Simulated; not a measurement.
**SiS2, response to strain**

Base system: SiS2 (space group I-42d, No. 122).

```xyz
6
Lattice="-2.7773 2.7773 4.3481 2.7773 -2.7773 4.3481 2.7773 2.7773 -4.3481" Properties=species:S:1:pos:R:3 pbc="T T T"
Si     0.0000     2.7773     2.1741
Si     0.0000     0.0000     0.0000
S      1.3887     1.2088    -1.0870
S      1.2088     4.1660     1.0870
S      1.3887     1.5686     3.2611
S      1.5686    -1.3887     5.4352
```

Cartesian axes are those of the cell as printed.

Strains are applied to the cell and any free atomic positions relax; under biaxial strain the out-of-plane vector relaxes too.

Levels (PAW): r2SCAN (500 eV, spin-orbit coupling left out); HSE06 (420 eV, no spin-orbit coupling).

Band gaps by level, all at the geometries relaxed with r2SCAN:

```tsv
case	r2SCAN	HSE06
base	3.54 eV	4.20 eV
biaxial strain −1.71 %, plane normal [001], relaxed out of plane	3.43 eV	4.09 eV
uniaxial strain ε_yy = +0.69 %	3.56 eV	4.23 eV
strain tensor (xx, yy, zz, yz, xz, xy) = (+2.14, −0.37, −2.02, +1.33, −0.10, +0.53) %	3.57 eV	4.20 eV
```

Single points use the geometry relaxed with r2SCAN. HSE06 was sampled on its mesh, a few special points and the semilocal edge points, so its gap is an upper bound. Whether these cells are dynamically stable was not tested.
